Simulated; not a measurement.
Input:

```xyz
2
Lattice="3.9673 0.0000 0.0000 0.0000 3.9673 0.0000 1.9837 -1.9837 2.9929" Properties=species:S:1:pos:R:3 pbc="T T T"
Br     0.0000     0.0000     0.0000
Ag     1.9837     1.9837     0.0000
```

No spin polarisation.

Calculations: unnamed code, r2SCAN, PAW, cutoff 500 eV, no spin-orbit coupling. Settings: 10×10×10 k-points, 0.05 eV Fermi–Dirac smearing.

Task: Predict the smallest direct gap and electron mass.

Result: 
```json
{
 "smallest_direct_gap": "3.23 eV",
 "electron_mass": "0.24 mₑ out of plane, 0.21 mₑ in plane (at Γ)"
}
```

The cells carry an imposed strain or load. Effective masses come from finite differences of ±0.01 Å⁻¹. No phonon test of stability was made. The cell was made from AgBr in the rock salt structure (space group Fm-3m, No. 225) by this change: biaxial strain −3.01 %, plane normal [001], relaxed out of plane.
